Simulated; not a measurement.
Starting geometry of a relaxation of a model of amorphous Zr20O41Cu2, as a machine-learned potential (CHGNet) left it. It is a model cell: composition and starting density were chosen by hand, and all elements were melted together.

```yaml
crystal:
  lattice:
    - [9.31158, 0.00000, 0.00000]
    - [0.00000, 9.31158, 0.00000]
    - [0.00000, 0.00000, 9.31158]
  atoms:
    - { symbol: Zr, position: [0.14113, 0.47456, 0.38673] }
    - { symbol: Zr, position: [0.02898, 0.01061, 0.90429] }
    - { symbol: Zr, position: [0.23416, 0.82558, 0.18890] }
    - { symbol: Zr, position: [0.30844, 0.20580, 0.08716] }
    - { symbol: Zr, position: [0.20087, 0.26279, 0.72795] }
    - { symbol: Zr, position: [0.47914, 0.27152, 0.40051] }
    - { symbol: Zr, position: [0.73191, 0.52880, 0.53097] }
    - { symbol: Zr, position: [0.63200, 0.90306, 0.37515] }
    - { symbol: Zr, position: [0.56579, 0.32765, 0.77538] }
    - { symbol: Zr, position: [0.36425, 0.88338, 0.83695] }
    - { symbol: Zr, position: [0.11016, 0.12520, 0.34992] }
    - { symbol: Zr, position: [0.66949, 0.00416, 0.97944] }
    - { symbol: Zr, position: [0.88263, 0.61220, 0.19340] }
    - { symbol: Zr, position: [0.50669, 0.58387, 0.23715] }
    - { symbol: Zr, position: [0.79870, 0.11615, 0.60148] }
    - { symbol: Zr, position: [0.97282, 0.78777, 0.50365] }
    - { symbol: Zr, position: [0.08215, 0.66460, 0.79982] }
    - { symbol: Zr, position: [0.72864, 0.66147, 0.87496] }
    - { symbol: Zr, position: [0.93152, 0.35264, 0.95020] }
    - { symbol: Zr, position: [0.39402, 0.65840, 0.58502] }
    - { symbol: O, position: [0.16496, 0.82694, 0.95739] }
    - { symbol: O, position: [0.37191, 0.32237, 0.88701] }
    - { symbol: O, position: [0.78064, 0.90205, 0.55817] }
    - { symbol: O, position: [0.03584, 0.86182, 0.70671] }
    - { symbol: O, position: [0.13670, 0.02940, 0.13637] }
    - { symbol: O, position: [0.84251, 0.86859, 0.93511] }
    - { symbol: O, position: [0.35921, 0.51051, 0.40549] }
    - { symbol: O, position: [0.72669, 0.32874, 0.61025] }
    - { symbol: O, position: [0.64481, 0.12311, 0.78752] }
    - { symbol: O, position: [0.72548, 0.42699, 0.89383] }
    - { symbol: O, position: [0.85507, 0.14364, 0.99904] }
    - { symbol: O, position: [0.67884, 0.63720, 0.10325] }
    - { symbol: O, position: [0.96953, 0.15967, 0.73628] }
    - { symbol: O, position: [0.15642, 0.63950, 0.56158] }
    - { symbol: O, position: [0.88486, 0.39176, 0.16189] }
    - { symbol: O, position: [0.43045, 0.03057, 0.00526] }
    - { symbol: O, position: [0.94131, 0.59949, 0.97256] }
    - { symbol: O, position: [0.13584, 0.28869, 0.51234] }
    - { symbol: O, position: [0.57641, 0.82080, 0.87895] }
    - { symbol: O, position: [0.10554, 0.64964, 0.23445] }
    - { symbol: O, position: [0.57117, 0.55883, 0.70135] }
    - { symbol: O, position: [0.64106, 0.42497, 0.35327] }
    - { symbol: O, position: [0.36187, 0.66090, 0.08930] }
    - { symbol: O, position: [0.92511, 0.55245, 0.42095] }
    - { symbol: O, position: [0.43184, 0.82021, 0.29037] }
    - { symbol: O, position: [0.83257, 0.79497, 0.31417] }
    - { symbol: O, position: [0.12524, 0.90357, 0.39076] }
    - { symbol: O, position: [0.86091, 0.64222, 0.68902] }
    - { symbol: O, position: [0.07438, 0.43924, 0.78555] }
    - { symbol: O, position: [0.12215, 0.22785, 0.95388] }
    - { symbol: O, position: [0.23572, 0.05255, 0.77965] }
    - { symbol: O, position: [0.30875, 0.65998, 0.79363] }
    - { symbol: O, position: [0.89877, 0.14348, 0.40306] }
    - { symbol: O, position: [0.59911, 0.10159, 0.47001] }
    - { symbol: O, position: [0.41697, 0.86333, 0.62127] }
    - { symbol: O, position: [0.44871, 0.36001, 0.17507] }
    - { symbol: O, position: [0.58972, 0.68025, 0.44512] }
    - { symbol: O, position: [0.15349, 0.31797, 0.23247] }
    - { symbol: O, position: [0.67286, 0.02576, 0.19646] }
    - { symbol: O, position: [0.34170, 0.12853, 0.30962] }
    - { symbol: O, position: [0.40729, 0.29877, 0.61179] }
    - { symbol: Cu, position: [0.80555, 0.19941, 0.21511] }
    - { symbol: Cu, position: [0.35112, 0.51006, 0.96326] }
```

Method: PBE, scalar-relativistic without spin-orbit coupling (plane waves to 420 eV, PAW). Sampling: the zone centre alone; Fermi-Dirac width 0.02 eV; no spin polarisation. The cell may change its shape at fixed volume.

Neighbours within Zr-Zr 3.41 Å, Zr-O 2.62 Å, Zr-Cu 3.16 Å, O-O 1.58 Å, O-Cu 2.38 Å, Cu-Cu 2.90 Å count as bonded. Two cations that share two anions don't count as bonded, nor two that share one unless they lie closer than Zr-Zr 3.32 Å, Zr-Cu 3.07 Å, Cu-Cu 2.82 Å.

Problem. What does the relaxation do?

Solution. The energy falls by 14 meV/atom in 22 steps, and the largest force component goes from 1.05 to 0.011 eV/Å. The calculation finished and met its thresholds. Stress components of up to 0.9 GPa stay. Mean coordination at one set of cut-offs (metal atoms count anions alone where O, N, F or Cl are present): Zr 6.40 to 6.40, O 3.29 to 3.27, Cu 3.50 to 3.00.

Problem. How do the atoms move (Å, apart from the cell's own change and a common shift)?

Solution. 
```
atom     dx     dy     dz
----  -----  -----  -----
Cu62   0.31   0.68   0.71
O59   -0.19  -0.37  -0.03
O45   -0.09  -0.19   0.22
O42    0.06  -0.21   0.04
O35    0.04   0.19  -0.07
Zr13   0.06   0.17  -0.08
O57    0.09  -0.15  -0.09
Zr15  -0.10  -0.05   0.13
O53   -0.04  -0.09   0.13
O40    0.04   0.15   0.04
Zr14  -0.03  -0.13  -0.08
O55    0.14  -0.02  -0.01
O47    0.02   0.12   0.06
O52    0.01   0.03  -0.13
O29   -0.11   0.05   0.06
O56    0.07  -0.11  -0.01
Zr11  -0.10   0.03  -0.08
Zr6   -0.03  -0.11   0.00
Zr20   0.03   0.03  -0.11
Zr3    0.11   0.04   0.02
O46    0.08   0.08   0.03
Zr8    0.01  -0.10   0.04
O27   -0.01  -0.08  -0.07
O44   -0.02   0.07  -0.07
Cu63  -0.03   0.03  -0.09
O33    0.00  -0.08  -0.05
O37    0.00   0.07  -0.05
O60   -0.04  -0.04  -0.06
Zr16   0.07   0.04  -0.04
O34    0.01   0.02  -0.08
Zr12   0.00   0.00   0.08
O31   -0.06   0.01  -0.05
Zr9   -0.05   0.05  -0.02
Zr7    0.02  -0.07   0.00
O36   -0.07  -0.01   0.01
O21    0.03   0.01  -0.06
Zr10   0.01   0.03  -0.06
O32    0.01   0.03   0.06
O58    0.04   0.04  -0.03
O54   -0.01  -0.06  -0.01
Zr19  -0.06  -0.01  -0.01
O48    0.00  -0.06   0.00
O50   -0.05   0.00  -0.01
Zr17   0.00   0.01  -0.05
O23    0.02  -0.03   0.04
O41    0.01   0.02  -0.05
Zr5   -0.03  -0.03  -0.03
O38    0.01   0.02  -0.04
O24    0.03  -0.03  -0.01
O22   -0.05  -0.01   0.00
O28   -0.02  -0.03   0.03
O30   -0.04   0.03  -0.01
O43    0.05  -0.01   0.01
O61   -0.03   0.04  -0.01
O51    0.02   0.02  -0.03
Zr4   -0.03   0.03  -0.02
Zr1   -0.04  -0.01   0.00
O49    0.02  -0.02   0.02
O26   -0.01   0.00  -0.03
O25   -0.03  -0.01  -0.01
Zr18  -0.02   0.01  -0.02
O39   -0.02  -0.01   0.02
Zr2   -0.01   0.00   0.00
```
